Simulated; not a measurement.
# A computed series for Ba: point defects

The reference is a 12-atom supercell of Ba in the bcc (W type) structure (space group Im-3m, No. 229; a = 5.020 Å) at its relaxed geometry.

One neutral defect a cell, atoms relaxed at fixed cell.

Computed with PBE, no spin-orbit coupling.

```csv
variant,largest displacement of a host atom from its site in the perfect cell,pressure
perfect supercell,–,0.0 GPa
Ce on a Ba site (arrangement A),0.13 Å,-0.5 GPa
"Li on a Ba site, symmetric start (arrangement A)",0.18 Å,-0.4 GPa
Li on a Ba site (arrangement B),0.17 Å,-0.4 GPa
Ce on a Ba site (arrangement B),0.11 Å,-0.5 GPa
```

The magnetic state is the one reached from the starting moments; the real material's order can differ, and small cells can't hold many antiferromagnetic ones. Open 4f shells without U are poorly described, and the f state was not checked. In so small a cell the defect repeats every few ångströms: this is an ordered compound, not a dilute defect. Defects with a symmetric start kept the site's symmetry and may sit on a saddle; the others started slightly shaken.
